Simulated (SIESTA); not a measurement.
# Refining one setting for HfGaCo (P-62m, 9 atoms in the cell)

```yaml
crystal:
  lattice:
    - [6.91854, 0.00000, 0.00000]
    - [-3.45927, 5.99163, 0.00000]
    - [0.00000, 0.00000, 3.24598]
  atoms:
    - { symbol: Hf, position: [0.40067, 0.40067, 0.50000] }
    - { symbol: Hf, position: [0.00000, 0.59933, 0.50000] }
    - { symbol: Hf, position: [0.59933, 0.00000, 0.50000] }
    - { symbol: Ga, position: [0.73470, 0.73470, 0.00000] }
    - { symbol: Ga, position: [0.00000, 0.26530, 0.00000] }
    - { symbol: Ga, position: [0.26530, 0.00000, 0.00000] }
    - { symbol: Co, position: [0.66667, 0.33333, 0.00000], spin: 3.0 }
    - { symbol: Co, position: [0.33333, 0.66667, 0.00000], spin: 3.0 }
    - { symbol: Co, position: [0.00000, 0.00000, 0.50000], spin: 3.0 }
```
(The spins are starting values, not results.)

Method: GGA PBEsol, numerical atomic orbitals DZP, PseudoDojo PBEsol standard norm-conserving potentials (rewritten from UPF to PSML) run with SIESTA 5.4.2.

The starting cell comes from a database of computed structures (which also holds hypothetical and non-ambient phases and stackings), without a prior relaxation at this level. In the last run the starting moments vanished: it ended non-magnetic, which need not be the lowest state. Values carry the incompleteness of an atom-centred basis. In the last run, with a pressure of about -4 GPa the cell is away from its equilibrium volume at this level.

Held fixed: XC.functional = GGA; XC.authors = PBEsol; potentials = PseudoDojo PBEsol standard; PAO.BasisSize = DZP; PAO.EnergyShift = 0.01 Ry; MeshCutoff = 350 Ry; OccupationFunction = MP; OccupationMPOrder = 0; ElectronicTemperature = 272 meV; Spin = polarized; DM.InitSpin = [1 +0.00, 2 +0.00, 3 +0.00, 4 +0.00, 5 +0.00, 6 +0.00, 7 +3.00, 8 +3.00, 9 +3.00]; MaxSCFIterations = 150; SCF.Mixer.Method = Pulay; SCF.Mixer.Weight = 0.1; SCF.Mixer.History = 8; SCF.DM.Tolerance = 1.0E-05.

The magnetic state is not the same in all runs (site moments differ, or a search went on to a lower state), so steps between rows are not convergence errors alone.

One setting was refined from run 1 to run 4; energies are per atom, relative to the last run.

```tsv
run	ΔF (meV/atom)	pressure (GPa)	largest force (eV/Å)	size of the net moment (μB/atom)	iterations
1	-375.3	-6.46	0.214	0.00	36
2	25.3	-3.12	0.715	0.24	41
3	-22.4	-3.76	0.146	0.00	83
4	0.00	-3.62	0.047	0.00	55
```

The refined setting is kgrid.MonkhorstPack, over 1 1 1, 1 1 2, 2 2 3, 3 3 5. Without a gap even the last mesh is coarse (it stands for a supercell whose shortest vector is 16 Å).
